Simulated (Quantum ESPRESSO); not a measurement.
A self-consistent single point of TiB2 (P6mm, 3 atoms in the cell) with Quantum ESPRESSO.

Computed with PBE, PseudoDojo stringent norm-conserving (PBE) pseudopotentials (plane waves; Quantum ESPRESSO).

```xyz
3
Lattice="3.0149 0.0000 0.0000 -1.5074 2.6109 0.0000 0.0000 0.0000 3.2138" Properties=species:S:1:pos:R:3 pbc="T T T"
Ti     0.0000     0.0000     0.0500
B      0.0000     1.7406     1.6069
B      1.5074     0.8703     1.6069
```

Reference input (self-consistent single point, DFT, PBE, plane waves, PseudoDojo stringent norm-conserving (PBE) pseudopotentials): ecutwfc = 85 Ry; occupations = smearing; smearing = fermi-dirac; degauss = 0.0073499 Ry; potentials = {Ti: Ti.upf, B: B.upf}; K_POINTS = automatic 9 9 7 0 0 0; conv_thr = 1e-11 Ry. This run's input differs from it in these lines:

```diff
@@ -17,3 +17,3 @@
   smearing = 'fermi-dirac',
-  degauss = 0.0073499,
+  degauss = 0.00147,
 /
@@ -30,3 +30,3 @@
 K_POINTS {automatic}
-9 9 7  0 0 0
+15 15 12  0 0 0
```

Output, abridged:

```
     Self-consistent Calculation

     iteration #  1     ecut=    85.00 Ry     beta= 0.70

     total energy              =    -130.48078556 Ry
     estimated scf accuracy    <       0.44517512 Ry

     iteration #  2     ecut=    85.00 Ry     beta= 0.70

     total energy              =    -130.39507463 Ry
     estimated scf accuracy    <       1.46762981 Ry

     iteration #  3     ecut=    85.00 Ry     beta= 0.70

     total energy              =    -130.70632259 Ry
     estimated scf accuracy    <       0.01646714 Ry

   [... 8 blocks of this kind left out ...]

     iteration # 12     ecut=    85.00 Ry     beta= 0.70

     total energy              =    -130.70791829 Ry
     estimated scf accuracy    <          7.8E-11 Ry

     iteration # 13     ecut=    85.00 Ry     beta= 0.70
     End of self-consistent calculation

     Number of k-points >= 100: set verbosity='high' to print the bands.

     the Fermi energy is    15.4454 ev

!    total energy              =    -130.70791829 Ry
     estimated scf accuracy    <          3.7E-13 Ry
     smearing contrib. (-TS)   =      -0.00003397 Ry
     internal energy E=F+TS    =    -130.70788432 Ry

     convergence has been achieved in  13 iterations

     Forces acting on atoms (cartesian axes, Ry/au):

     atom    1 type  1   force =     0.00000000    0.00000000   -0.02947638
     atom    2 type  2   force =     0.00000000    0.00000000    0.01473819
     atom    3 type  2   force =     0.00000000   -0.00000000    0.01473819

     Total force =     0.036101     Total SCF correction =     0.000000

          total   stress  (Ry/bohr**3)                   (kbar)     P=       41.30
   0.00031219  -0.00000000   0.00000000           45.92       -0.00        0.00
  -0.00000000   0.00031219  -0.00000000           -0.00       45.92       -0.00
   0.00000000   0.00000000   0.00021778            0.00        0.00       32.04

   JOB DONE.
```

The run converged in 13 iterations. Against the reference run the free energy rises by 1.7 meV/atom, the pressure stays near 4.13 GPa while the zz stress (positive for compression) goes from 2.68 to 3.20 GPa and the largest force moves little (0.755 to 0.758 eV/Å).

The starting cell has typed, rounded lattice constants, without a prior relaxation at this level. Its lattice was rescaled by up to half a per cent. One atom was moved a little off its site on purpose. Spin polarisation is off. With a pressure of about 4 GPa the cell is away from its equilibrium volume at this level.

Cost on one core of a shared machine: roughly 90 s.
